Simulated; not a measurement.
```
Zr
1.0
    3.23026     0.00000     0.00000
   -1.61513     2.79748     0.00000
    0.00000     0.00000    31.12428
Zr
12
Direct
  0.00000   0.00000   0.00000
  0.33333   0.66667   0.08321
  0.00000   0.00000   0.16695
  0.33333   0.66667   0.25000
  0.00000   0.00000   0.33305
  0.33333   0.66667   0.41679
  0.00000   0.00000   0.50000
  0.66667   0.33333   0.58321
  0.00000   0.00000   0.66695
  0.66667   0.33333   0.75000
  0.00000   0.00000   0.83305
  0.66667   0.33333   0.91679
```

The numbers are results of PBE (plane waves to 420 eV, PAW), not measurements. Spin–orbit coupling is left out. Its k-point mesh 27×27×4, Fermi–Dirac width 0.1 eV.

Task: This stack holds a planar fault. Which, and at what energy?

Result: 2 × I1 fault in 2H of Zr, layers chhhhhchhhhh; about 155 mJ/m² each.
